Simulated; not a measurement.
CdS in the zinc blende type, held in plane at the (110) lattices named and relaxed along the normal. Left out are strains over 5 % and unequal in-plane strains.

Values marked by level come from PBE (plane waves to 420 eV, PAW); r2SCAN (plane waves to 500 eV, PAW); PBE with spin-orbit coupling (plane waves to 420 eV, PAW); HSE06 (plane waves to 420 eV, PAW); HSE06 with spin-orbit coupling (plane waves to 420 eV, PAW). Geometries and values that name no level are of the first. Values not marked SOC have no spin–orbit coupling; PBE gaps are too small against experiment. HSE06 ran on meshes of its own (5×4×5, 4×3×4, 5×3×5); its edges and gaps are taken over the mesh and over extra points off it, mostly where PBE has its edges.

```json
[
 {"in-plane lattice of": "BeTe", "in-plane strain (%)": "-4.410", "strain along the normal (%)": "4.59"},
 {"in-plane lattice of": "MgS", "in-plane strain (%)": "-3.840", "strain along the normal (%)": "3.93"},
 {"in-plane lattice of": "ZnSe", "in-plane strain (%)": "-3.250", "strain along the normal (%)": "withheld"},
 {"in-plane lattice of": "GaAs", "in-plane strain (%)": "-3.000", "strain along the normal (%)": "3.13"},
 {"in-plane lattice of": "InP", "in-plane strain (%)": "0.5900", "strain along the normal (%)": "-0.48"},
 {"in-plane lattice of": "MgSe", "in-plane strain (%)": "1.170", "strain along the normal (%)": "-1.05"},
 {"in-plane lattice of": "CdSe", "in-plane strain (%)": "4.570", "strain along the normal (%)": "-3.70"}
]
```

Problem. Fit y = a + b x to the rows shown by least squares, with x the second column and y the third, and predict the withheld row.

Solution. The fit gives a = 0.302 and b = -0.937, with a root-mean-square miss of 0.192 on the rows shown. At x = -3.250 it predicts 3.35; the run gives 3.29, a miss of +0.06.
